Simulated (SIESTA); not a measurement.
A relaxation of the atoms of Bi (R-3m, 2 atoms in the cell) with SIESTA.

Method of the run: GGA PBEsol, numerical atomic orbitals TZP, PseudoDojo PBEsol standard norm-conserving potentials (rewritten from UPF to PSML) in SIESTA.

The change in words: one atom moved by 0.15 angstrom; MD.TypeOfRun: default → CG; MD.Steps: default → 40; MD.MaxForceTol: default → 0.005 eV/Ang. Reference geometry:
```yaml
crystal:
  lattice:
    - [4.14499, -2.26363, 0.00000]
    - [4.14499, 2.26363, 0.00000]
    - [2.90880, 0.00000, 3.72073]
  atoms:
    - { symbol: Bi, position: [0.23400, 0.23400, 0.23400] }
    - { symbol: Bi, position: [0.76600, 0.76600, 0.76600] }
```

Reference input (self-consistent single point, DFT, GGA PBEsol, numerical atomic orbitals TZP, PseudoDojo PBEsol standard norm-conserving potentials (rewritten from UPF to PSML)): XC.functional = GGA; XC.authors = PBEsol; potentials = PseudoDojo PBEsol standard; PAO.BasisSize = TZP; PAO.EnergyShift = 0.01 Ry; MeshCutoff = 300 Ry; kgrid.MonkhorstPack = 7 7 7; OccupationFunction = MP; OccupationMPOrder = 0; ElectronicTemperature = 100 meV; MaxSCFIterations = 150; SCF.Mixer.Method = Pulay. This run's input differs from it in these lines:

```diff
@@ -17,3 +17,3 @@
 %block AtomicCoordinatesAndAtomicSpecies
-     2.620514520   -0.000000000    0.870650586  1
+     2.762862213    0.000000000    0.917944772  1
      8.578265480   -0.000000000    2.850078414  1
@@ -41,2 +41,5 @@
 Diag.ParallelOverK           true
+MD.TypeOfRun                 CG
+MD.Steps                     40
+MD.MaxForceTol               0.005 eV/Ang
 WriteForces                  true
```

The program printed (abridged):

```
        iscf     Eharris(eV)        E_KS(eV)     FreeEng(eV)     dDmax    Ef(eV) dHmax(eV)
   scf:    1    -4445.933939    -4443.155323    -4443.157439  0.927300 -3.233896  2.898297
   scf:    2    -4443.485057    -4443.326017    -4443.328029  0.036599 -3.351865  1.861683
   scf:    3    -4443.523662    -4443.440761    -4443.442429  0.053465 -3.557508  0.057580
   scf:    4    -4443.441348    -4443.441143    -4443.442832  0.002814 -3.563732  0.027669
   scf:    5    -4443.441108    -4443.441137    -4443.442846  0.001246 -3.557014  0.022971
   scf:    6    -4443.441165    -4443.441154    -4443.442864  0.000787 -3.559031  0.002304
   scf:    7    -4443.441153    -4443.441154    -4443.442864  0.000064 -3.558920  0.000322
   scf:    8    -4443.441154    -4443.441154    -4443.442864  0.000008 -3.558897  0.000033
SCF Convergence by DM+H criterion
max |DM_out - DM_in|         :     0.0000077024
max |H_out - H_in|      (eV) :     0.0000325828
SCF cycle converged after 8 iterations

Using DM_out to compute the final energy and forces

siesta: E_KS(eV) =            -4443.4412

siesta: E_KS - E_eggbox =     -4443.4412

siesta: Atomic forces (eV/Ang):
     1   -0.231791    0.000000   -0.077012
     2    0.228367    0.000000    0.075874
   Tot   -0.003425    0.000000   -0.001138
   Max    0.231791
   Res    0.139980    sqrt( Sum f_i^2 / 3N )
   Max    0.231791    constrained

Stress tensor Voigt[x,y,z,yz,xz,xy] (kbar):       17.63        9.61       10.49       -0.00        2.67       -0.00
(Free)E + p*V (eV/cell)    -4443.9910
Target enthalpy (eV/cell)    -4443.4429

                        Begin CG opt. move =      6

   [... lines left out ...]
outcell: Cell volume (Ang**3)        :     69.8210
        iscf     Eharris(eV)        E_KS(eV)     FreeEng(eV)     dDmax    Ef(eV) dHmax(eV)
siesta: FreeEng =     -4443.453088
   [... lines left out ...]
siesta:     0.005346   -0.000000    0.000661
siesta:    -0.000000    0.003357    0.000000
siesta:     0.000661    0.000000    0.003576

siesta: Cell volume =         69.820990 Ang**3

siesta: Pressure (static):
siesta:                Solid            Molecule  Units
siesta:          -0.00004458         -0.00004470  Ry/Bohr**3
siesta:          -0.00409291         -0.00410402  eV/Ang**3
siesta:          -6.55755976         -6.57536943  kBar
```

The run converged. 

Summary of the result:
Free energy E − TS: -4443.4531 eV
Top of the valence band (on the code's own zero): -3.68 eV
Gap on the k-point mesh: 0.22 eV (not a real gap: bismuth is a semimetal, and the 7 × 7 × 7 mesh misses the zone-boundary points L and T, where its band edges lie; the valence band top above is likewise only that of the mesh)
Pressure: -0.66 GPa
Largest force (vector length): 0.002 eV/Å
Relaxation steps: 7

The starting cell has typed, rounded lattice constants, without a prior relaxation at this level. Its lattice was rescaled by up to half a per cent. For this run, on top of that: one atom moved by 0.15 angstrom. Spin-orbit coupling is off. Values carry the incompleteness of an atom-centred basis.

Cost on one core of a shared machine: roughly 2 min.
